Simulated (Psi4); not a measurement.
Psi4 1.11, B3LYP/def2-svp, scf_type pk: [SiH3]C#CC[SiH3], 13 atoms. The geometry is a generated start, not checked to be a minimum at this level.

```
Item                                              Value
-----------------------  ------------------------------
task                                             energy
method                                            b3lyp
basis                                          def2-svp
memory                                             7 GB
e_convergence                                     1e-08
d_convergence                                     1e-07
guess                    auto, which took SAD (default)
diis_max_vecs                              10 (default)
scf_initial_accelerator                 adiis (default)
dft_radial_points                          75 (default)
dft_spherical_points                      302 (default)
basis functions                                     118
grid points                                      279276
```

```xyz
13

Si     3.0089     0.7057    -0.3225
C      1.3020     0.0367     0.0520
C      0.2057    -0.3933     0.2928
C     -1.1291    -0.9342     0.5983
Si    -2.5399     0.0158    -0.1638
H      3.7045     1.0868     0.9333
H      2.9163     1.9063    -1.1919
H      3.8267    -0.3188    -1.0208
H     -1.1790    -1.9748     0.2579
H     -1.2648    -0.9567     1.6857
H     -3.8339    -0.6152     0.2084
H     -2.5677     1.4223     0.3189
H     -2.4496     0.0195    -1.6484
```
Charge 0, spin multiplicity 1.

The reference run uses exact four-centre integrals (scf_type = pk). Single runs; times are not shown.

Settings tried, all else as in the reference:
- scf_type = dfdirj+cosx
- scf_type = mem_df
- scf_type = dfdirj+cosx, cosx_radial_points_final = 50, cosx_spherical_points_final = 194
- scf_type = cd, cholesky_tolerance = 0.0001 (default)
- scf_type = dfdirj+link
- scf_type = dfdirj+cosx, cosx_radial_points_final = 75, cosx_spherical_points_final = 302
- scf_type = dfdirj+snlink
- scf_type = cd, cholesky_tolerance = 1e-05
- scf_type = cd, cholesky_tolerance = 0.001
- scf_type = cd, cholesky_tolerance = 1e-06
- scf_type = dfdirj+cosx, cosx_radial_points_final = 25, cosx_spherical_points_final = 50
- scf_type = cd, cholesky_tolerance = 0.01

Q: Which settings reproduce the reference to 1.0 meV/atom in energy?

A: Within it: scf_type = cd, cholesky_tolerance = 1e-06; scf_type = cd, cholesky_tolerance = 1e-05; scf_type = mem_df; scf_type = dfdirj+cosx, cosx_radial_points_final = 75, cosx_spherical_points_final = 302; scf_type = dfdirj+cosx, cosx_radial_points_final = 50, cosx_spherical_points_final = 194; scf_type = dfdirj+link; scf_type = dfdirj+snlink; scf_type = dfdirj+cosx. Outside: scf_type = cd, cholesky_tolerance = 0.0001 (default); scf_type = cd, cholesky_tolerance = 0.01; scf_type = cd, cholesky_tolerance = 0.001; scf_type = dfdirj+cosx, cosx_radial_points_final = 25, cosx_spherical_points_final = 50.

```json
[
 {"setting": "scf_type = cd, cholesky_tolerance = 1e-06", "energy against the reference": "−0.0076 meV/atom"},
 {"setting": "scf_type = cd, cholesky_tolerance = 1e-05", "energy against the reference": "−0.11 meV/atom"},
 {"setting": "scf_type = mem_df", "energy against the reference": "−0.23 meV/atom"},
 {"setting": "scf_type = dfdirj+cosx, cosx_radial_points_final = 75, cosx_spherical_points_final = 302", "energy against the reference": "−0.30 meV/atom"},
 {"setting": "scf_type = dfdirj+cosx, cosx_radial_points_final = 50, cosx_spherical_points_final = 194", "energy against the reference": "−0.30 meV/atom"},
 {"setting": "scf_type = dfdirj+link", "energy against the reference": "−0.31 meV/atom"},
 {"setting": "scf_type = dfdirj+snlink", "energy against the reference": "−0.32 meV/atom"},
 {"setting": "scf_type = dfdirj+cosx", "energy against the reference": "−0.32 meV/atom"},
 {"setting": "scf_type = cd, cholesky_tolerance = 0.0001 (default)", "energy against the reference": "−1.7 meV/atom"},
 {"setting": "scf_type = cd, cholesky_tolerance = 0.01", "energy against the reference": "+5.7 meV/atom"},
 {"setting": "scf_type = cd, cholesky_tolerance = 0.001", "energy against the reference": "−7.5 meV/atom"},
 {"setting": "scf_type = dfdirj+cosx, cosx_radial_points_final = 25, cosx_spherical_points_final = 50", "energy against the reference": "+7.5 meV/atom"}
]
```

Total energies are compared; such shifts often cancel in part in energy differences. The DFDIRJ builders fit J, which adds its shift to that of exchange. Psi4 runs the final COSX grid once, on the density of the start grid. Also tried and not ranked: scf_type = direct (same energy as a listed run). The tolerance is a choice made for this comparison.
